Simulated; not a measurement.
Starting structure for the (101) surface of rutile GeO2 in its 1x1 cell (cut with top plane 2 O, bottom plane 2 O), outermost plane spacing 0.75 Å in the ideal cut.

```yaml
crystal:
  lattice:
    - [4.48742, 0.00000, 0.00000]
    - [0.00000, 5.34567, 0.00000]
    - [0.00000, 0.00000, 27.50000]
  atoms:
    - { symbol: O, position: [0.69286, 0.51176, 0.29541] }
    - { symbol: O, position: [0.80714, 0.01176, 0.29541] }
    - { symbol: Ge, position: [0.00000, 0.29532, 0.32265] }
    - { symbol: Ge, position: [0.50000, 0.79532, 0.32265] }
    - { symbol: O, position: [0.19286, 0.57889, 0.34988] }
    - { symbol: O, position: [0.30714, 0.07889, 0.34988] }
    - { symbol: O, position: [0.69286, 0.80708, 0.38409] }
    - { symbol: O, position: [0.80714, 0.30708, 0.38409] }
    - { symbol: Ge, position: [0.00000, 0.59065, 0.41132] }
    - { symbol: Ge, position: [0.50000, 0.09065, 0.41132] }
    - { symbol: O, position: [0.19286, 0.87421, 0.43856] }
    - { symbol: O, position: [0.30714, 0.37421, 0.43856] }
    - { symbol: O, position: [0.69286, 0.10241, 0.47276] }
    - { symbol: O, position: [0.80714, 0.60241, 0.47276] }
    - { symbol: Ge, position: [0.00000, 0.88597, 0.50000] }
    - { symbol: Ge, position: [0.50000, 0.38597, 0.50000] }
    - { symbol: O, position: [0.19286, 0.16954, 0.52724] }
    - { symbol: O, position: [0.30714, 0.66954, 0.52724] }
    - { symbol: O, position: [0.69286, 0.39773, 0.56144] }
    - { symbol: O, position: [0.80714, 0.89773, 0.56144] }
    - { symbol: Ge, position: [0.00000, 0.18130, 0.58868] }
    - { symbol: Ge, position: [0.50000, 0.68130, 0.58868] }
    - { symbol: O, position: [0.19286, 0.46486, 0.61591] }
    - { symbol: O, position: [0.30714, 0.96486, 0.61591] }
    - { symbol: O, position: [0.69286, 0.69306, 0.65012] }
    - { symbol: O, position: [0.80714, 0.19306, 0.65012] }
    - { symbol: Ge, position: [0.00000, 0.47662, 0.67735] }
    - { symbol: Ge, position: [0.50000, 0.97662, 0.67735] }
    - { symbol: O, position: [0.19286, 0.76019, 0.70459] }
    - { symbol: O, position: [0.30714, 0.26019, 0.70459] }
```

Computed with PBE (plane waves to 420 eV, PAW).

Slab: 30 atoms, Ge10O20, 11.3 Å thick at the start; k 6x5x1, smearing 0.025 eV, dipole-corrected; all atoms relaxed; start symmetry kept, larger cells not searched; no spin, no spin-orbit, no U.

Q: Which atoms move most when this structure relaxes, how far, and what energy is gained?

A: the energy falls by 2.59 eV; 4 Ge–O bonds broke. Moves over a fifth of the largest (Å, atoms counted from 1):

```
atom     Δx     Δy     Δz
----  -----  -----  -----
Ge3   -0.48   0.40  -0.03
Ge4    0.48   0.40  -0.03
Ge27   0.48  -0.40   0.03
Ge28  -0.48  -0.40   0.03
O1    -0.14   0.42  -0.19
O2     0.14   0.42  -0.19
O29   -0.14  -0.42   0.19
O30    0.14  -0.42   0.19
O7     0.13   0.08   0.03
O8    -0.13   0.08   0.03
O23    0.13  -0.08  -0.03
O24   -0.13  -0.08  -0.03
```

Path of the relaxation:

| step | E − E_final (eV) | largest force component (eV/Å) |
|---|---|---|
| 1 | 2.589 | 3.408 |
| 2 | 1.144 | 2.061 |
| 4 | 0.427 | 0.829 |
| 5 | 0.296 | 0.334 |
| 7 | 0.048 | 0.429 |
| 8 | 0.019 | 0.242 |
| 10 | 0.001 | 0.078 |
| 11 | 0.000 | 0.004 |
